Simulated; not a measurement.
The parent structure is TiB₂ (space group P6/mmm, No. 191; a = 3.0247 Å, c = 3.2226 Å).

The other end (x = 1) is HfB$_{2}$ (space group P6/mmm, No. 191): 9.88 Å³/atom, gap zero.

Level of theory: r2SCAN/PAW, scalar-relativistic without spin-orbit coupling.

Before the change:

- Volume per atom = 8.51 Å³

Now apply this change: Hf replaces 50.0 % of the Ti, ordered in a cell of 12 atoms (starting symmetry Cmcm) and fully relaxed.

Tabulated Pauling electronegativity and covalent radius: Ti 1.54, 1.60 Å; Hf 1.30, 1.75 Å.

Starting cell:

```xyz
12
Lattice="-3.1037 0.0000 0.0000 0.0000 -5.3758 3.3068 0.0000 5.3758 3.3068" Properties=species:S:1:pos:R:3 pbc="T T T"
Ti     0.0000     0.0000     0.0000
Hf    -1.5519    -2.6879     3.3068
Hf    -3.1037     0.0000     3.3068
Ti    -1.5519     2.6879     3.3068
B      0.0000     1.7919     1.6534
B     -1.5519    -0.8960     4.9602
B     -3.1037     1.7919     4.9602
B     -1.5519    -0.8960     1.6534
B     -1.5519     0.8960     1.6534
B      0.0000    -1.7919     4.9602
B     -1.5519     0.8960     4.9602
B     -3.1037    -1.7919     1.6534
```

Q: Estimate the effect on the mixing energy.

A: The mixing energy is +0.02 eV/atom (to 0.01 eV only: unlike meshes or grids).

Q: Estimate the effect on the volume per atom.

A: The volume per atom grows by 0.72 Å³, from 8.51 Å³ to 9.23 Å³.

These are small ordered cells, not random alloys; other orderings at the same x differ. Stability against distortions was not tested. The final runs are not spin-polarised.
